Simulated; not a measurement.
The reference is Mg$_{2}$Si (space group Fm-3m, No. 225; a = 6.3644 Å). Axes: x, y, z lie along the cube axes.

Computed with DFT with PBE, PAW potentials and a 420 eV plane-wave cutoff, scalar-relativistic without spin-orbit coupling, earlier PAW set.

Strains are applied to the cell and any free atomic positions relax; under biaxial strain the out-of-plane vector relaxes too.

One change was made to it. Results:

| quantity | base | after |
|---|---|---|
| energy relative to the base (free energy F) | 0 meV/atom | +0.1 meV/atom |
| smallest direct gap | 1.84 eV | 1.82 eV |
| band gap | 0.22 eV | 0.19 eV |

Which of these changes matches the shifts?
(A) tensor shear ε_xy = +0.32 %
(B) biaxial strain −1.08 %, plane normal [111], relaxed out of plane
(C) isotropic strain +3.99 %

A, tensor shear ε_xy = +0.32 %. For comparison, the band gap in the other runs: biaxial strain −1.08 %, plane normal [111], relaxed out of plane gives 0.15 eV; isotropic strain +3.99 % gives 0.24 eV.

No phonon test of stability was made. The zero or small gap of Mg2Si can change with the level of theory.
